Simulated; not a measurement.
Take InSb in the zinc blende structure (space group F-43m, No. 216; a = 6.556 Å) as the base.

The values are results of r2SCAN, PAW, 500 eV (scalar-relativistic without spin-orbit coupling), not measurements.

For the base:

| Item | Value |
|---|---|
| Pressure | 0.0 GPa |
| Valley order | Γ 0.02 eV; L along ⟨111⟩ 0.77 eV; a point along ⟨100⟩, about 0.8 Å⁻¹ from Γ 1.48 eV |

Now apply this change: an isotropic linear strain of −2.50 %; the atoms relax in the strained cell.

**Question.** What does the calculation give for the pressure, valley order, electron mass and energy relative to the base after the change?

**Answer.** The pressure goes from zero to 4.0 GPa; the valley order (the lowest conduction-band minima on the path, energy above the VBM, named in the base's zone) becomes Γ 0.49 eV; L along ⟨111⟩ 0.93 eV; a point along ⟨100⟩, about 0.8 Å⁻¹ from Γ 1.39 eV (base: Γ 0.02 eV; L along ⟨111⟩ 0.77 eV; a point along ⟨100⟩, about 0.8 Å⁻¹ from Γ 1.48 eV); the electron mass comes out as 0.029 mₑ (at Γ); the energy increases by 30 meV/atom.

Spin-orbit coupling, missing from these runs, strongly splits the valence-band top of InSb at Γ and would lower all the conduction-band energies given relative to it. The levels and masses belong to the bands next to the band gap. Masses are band curvatures over ±0.01 Å⁻¹ around the edge. Stability against distortions was not tested. The final runs are not spin-polarised. The base's gap of 0.02 eV at Γ is smaller than the smearing width of 0.05 eV.
